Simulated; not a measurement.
## A computed series for Be2C: response to strain

Consider Be2C (space group Fm-3m, No. 225; a = 4.328 Å). Axes: x, y, z lie along the cube axes.

Strains are applied to the cell and any free atomic positions relax.

Method: PBE/PAW, no spin-orbit coupling.

Notes on the quantities. energy relative to the base: free energy F; pressure: mean of the normal stresses, compression positive.

| change | smallest direct gap | energy relative to the base | shortest interatomic distance | band gap | pressure |
|---|---|---|---|---|---|
| base | 4.14 eV | 0 meV/atom | 1.874 Å | 1.17 eV | -0.1 kbar |
| tensor shear ε_xy = +1.14 % | 3.86 eV | +2.2 meV/atom | 1.859 Å | 1.11 eV | 1.3 kbar |
| tensor shear ε_xy = +1.43 % | 3.79 eV | +3.5 meV/atom | 1.855 Å | 1.09 eV | 2.2 kbar |
| tensor shear ε_xy = +1.71 % | 3.73 eV | +5.0 meV/atom | 1.851 Å | 1.07 eV | 3.1 kbar |
| tensor shear ε_xy = +2.00 % | 3.66 eV | +6.9 meV/atom | 1.847 Å | 1.04 eV | 4.3 kbar |
| tensor shear ε_xy = +0.86 % | 3.93 eV | +1.3 meV/atom | 1.862 Å | 1.13 eV | 0.7 kbar |
| tensor shear ε_xy = +0.29 % | 4.07 eV | +0.1 meV/atom | 1.870 Å | 1.16 eV | 0.0 kbar |
| tensor shear ε_xy = +0.57 % | 4.00 eV | +0.6 meV/atom | 1.866 Å | 1.15 eV | 0.3 kbar |

Whether these cells are dynamically stable was not tested.
